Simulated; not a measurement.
The reference is PtS2 in the CdI2 type structure (space group P-3m1, No. 164; a = 3.5595 Å, c = 4.3823 Å; relaxed with 0.1 eV smearing). This functional draws the layers much too close together: c comes out far shorter than measured, and the cell has no band gap, whereas real PtS2 is a layered semiconductor. The results below belong to this collapsed structure. Axes: x lies along a and z along c of the hexagonal cell.

Calculations: Kohn–Sham DFT with the PBEsol-D3(BJ) functional, run with PAW and 420 eV plane waves, no spin-orbit coupling.

Before the change:

| Quantity | Result |
|---|---|
| Pressure | 0.0 GPa |

Modification: the cell is compressed by 1.47 % along y with no lateral relaxation, atoms relaxed at fixed cell.

**Question.** What does the calculation give for the pressure after the change?

**Answer.** The pressure (mean of the normal stresses, compression positive) goes from zero to 2.0 GPa.

**Question.** How does this affect the energy relative to the base?

**Answer.** The energy increases by 2.9 meV/atom.

The cells carry an imposed strain or load. No phonon test of stability was made. All final runs are without spin polarisation.
